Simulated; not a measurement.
Start of a relaxation of fcc Al (1 1 1) on zinc-blende BAs (1 1 1) (film strained to the substrate, faces as cut), prepared with a machine-learned potential:

```yaml
crystal:
  lattice:
    - [5.89040, 0.00000, 0.00426]
    - [-2.94520, 5.10123, -0.00387]
    - [0.75288, 0.13385, 23.10562]
  atoms:
    - { symbol: As, position: [0.47290, 0.66361, 0.06994] }
    - { symbol: As, position: [0.13671, 0.99310, 0.06985] }
    - { symbol: As, position: [0.80144, 0.32704, 0.06984] }
    - { symbol: As, position: [0.78639, 0.65841, 0.19201] }
    - { symbol: As, position: [0.45235, 0.99184, 0.19200] }
    - { symbol: As, position: [0.11995, 0.32547, 0.19183] }
    - { symbol: As, position: [0.10145, 0.65526, 0.31415] }
    - { symbol: As, position: [0.76833, 0.98930, 0.31412] }
    - { symbol: As, position: [0.43566, 0.32248, 0.31418] }
    - { symbol: As, position: [0.41718, 0.65305, 0.43492] }
    - { symbol: As, position: [0.08363, 0.98653, 0.43489] }
    - { symbol: As, position: [0.74966, 0.31934, 0.43710] }
    - { symbol: As, position: [0.73020, 0.65396, 0.55770] }
    - { symbol: As, position: [0.38933, 0.97382, 0.55807] }
    - { symbol: As, position: [0.06963, 0.31423, 0.55771] }
    - { symbol: B, position: [0.14123, 0.66027, 0.03948] }
    - { symbol: B, position: [0.81385, 0.00093, 0.03636] }
    - { symbol: B, position: [0.47080, 0.32963, 0.03717] }
    - { symbol: B, position: [0.45898, 0.66005, 0.16090] }
    - { symbol: B, position: [0.12276, 0.99301, 0.16130] }
    - { symbol: B, position: [0.78986, 0.32419, 0.16089] }
    - { symbol: B, position: [0.77318, 0.65660, 0.28287] }
    - { symbol: B, position: [0.43950, 0.98978, 0.28286] }
    - { symbol: B, position: [0.10648, 0.32297, 0.28280] }
    - { symbol: B, position: [0.08547, 0.65121, 0.40502] }
    - { symbol: B, position: [0.75486, 0.98977, 0.40501] }
    - { symbol: B, position: [0.42386, 0.32064, 0.40513] }
    - { symbol: B, position: [0.40152, 0.64829, 0.52521] }
    - { symbol: B, position: [0.06776, 0.98191, 0.52514] }
    - { symbol: B, position: [0.73355, 0.31448, 0.53025] }
    - { symbol: Al, position: [0.22305, 0.82340, 0.66695] }
    - { symbol: Al, position: [0.69277, 0.76623, 0.66624] }
    - { symbol: Al, position: [0.16835, 0.29677, 0.66624] }
    - { symbol: Al, position: [0.69542, 0.29132, 0.65763] }
    - { symbol: Al, position: [0.49925, 0.43002, 0.76077] }
    - { symbol: Al, position: [0.00097, 0.46796, 0.76068] }
    - { symbol: Al, position: [0.51933, 0.95551, 0.76452] }
    - { symbol: Al, position: [0.00419, 0.95555, 0.76195] }
    - { symbol: Al, position: [0.84487, 0.14907, 0.85940] }
    - { symbol: Al, position: [0.30881, 0.10619, 0.86056] }
    - { symbol: Al, position: [0.82220, 0.62627, 0.85849] }
    - { symbol: Al, position: [0.33262, 0.60368, 0.85746] }
    - { symbol: Al, position: [0.14809, 0.74817, 0.95042] }
    - { symbol: Al, position: [0.66199, 0.81997, 0.95124] }
    - { symbol: Al, position: [0.13120, 0.26317, 0.96396] }
    - { symbol: Al, position: [0.61968, 0.30596, 0.95208] }
```

Level of theory: PBE (plane waves to 420 eV, PAW). Spin–orbit coupling is left out; the runs are not spin-polarised. Its k-point mesh 5×5×1, Fermi–Dirac width 0.05 eV.

Held fixed: cell quantities a, b, gamma; free forces relaxed under 0.04 eV/Å.

Task: What does it relax into, and how much energy is released?

Result: The energy falls by 0.707 eV, and the end has space group P1.

```yaml
crystal:
  lattice:
    - [5.89031, -0.00045, 0.03243]
    - [-2.94568, 5.09874, 0.15019]
    - [0.86302, 0.89546, 23.57809]
  atoms:
    - { symbol: As, position: [0.53365, 0.77404, 0.07653] }
    - { symbol: As, position: [0.19967, 0.10724, 0.07677] }
    - { symbol: As, position: [0.86689, 0.44117, 0.07686] }
    - { symbol: As, position: [0.82734, 0.73570, 0.19521] }
    - { symbol: As, position: [0.49384, 0.06848, 0.19504] }
    - { symbol: As, position: [0.16091, 0.40226, 0.19513] }
    - { symbol: As, position: [0.12055, 0.69603, 0.31330] }
    - { symbol: As, position: [0.78828, 0.03111, 0.31331] }
    - { symbol: As, position: [0.45560, 0.36344, 0.31328] }
    - { symbol: As, position: [0.41577, 0.65836, 0.43048] }
    - { symbol: As, position: [0.08236, 0.99165, 0.43071] }
    - { symbol: As, position: [0.74831, 0.32427, 0.43289] }
    - { symbol: As, position: [0.70860, 0.62626, 0.55038] }
    - { symbol: As, position: [0.36873, 0.94448, 0.55038] }
    - { symbol: As, position: [0.05044, 0.28637, 0.55038] }
    - { symbol: B, position: [0.21301, 0.78670, 0.04580] }
    - { symbol: B, position: [0.87489, 0.11878, 0.04572] }
    - { symbol: B, position: [0.54348, 0.44705, 0.04526] }
    - { symbol: B, position: [0.50394, 0.74485, 0.16583] }
    - { symbol: B, position: [0.17039, 0.07843, 0.16597] }
    - { symbol: B, position: [0.83695, 0.41187, 0.16610] }
    - { symbol: B, position: [0.79789, 0.70686, 0.28388] }
    - { symbol: B, position: [0.46424, 0.03934, 0.28387] }
    - { symbol: B, position: [0.13163, 0.37327, 0.28384] }
    - { symbol: B, position: [0.09094, 0.66684, 0.40194] }
    - { symbol: B, position: [0.75875, 0.00217, 0.40193] }
    - { symbol: B, position: [0.42622, 0.33431, 0.40191] }
    - { symbol: B, position: [0.38662, 0.62956, 0.51825] }
    - { symbol: B, position: [0.05312, 0.96275, 0.51869] }
    - { symbol: B, position: [0.71823, 0.29458, 0.52344] }
    - { symbol: Al, position: [0.20456, 0.77796, 0.65709] }
    - { symbol: Al, position: [0.67029, 0.72011, 0.65710] }
    - { symbol: Al, position: [0.14702, 0.25461, 0.65710] }
    - { symbol: Al, position: [0.67008, 0.24736, 0.66943] }
    - { symbol: Al, position: [0.47464, 0.39297, 0.76103] }
    - { symbol: Al, position: [0.98082, 0.38322, 0.76099] }
    - { symbol: Al, position: [0.46438, 0.87617, 0.76091] }
    - { symbol: Al, position: [0.97420, 0.88514, 0.75864] }
    - { symbol: Al, position: [0.77215, 0.01960, 0.85927] }
    - { symbol: Al, position: [0.27520, 0.02018, 0.85933] }
    - { symbol: Al, position: [0.77363, 0.51676, 0.85944] }
    - { symbol: Al, position: [0.27351, 0.51772, 0.86304] }
    - { symbol: Al, position: [0.11076, 0.69652, 0.95631] }
    - { symbol: Al, position: [0.58438, 0.62230, 0.95624] }
    - { symbol: Al, position: [0.03143, 0.14551, 0.95634] }
    - { symbol: Al, position: [0.57297, 0.15600, 0.96196] }
```
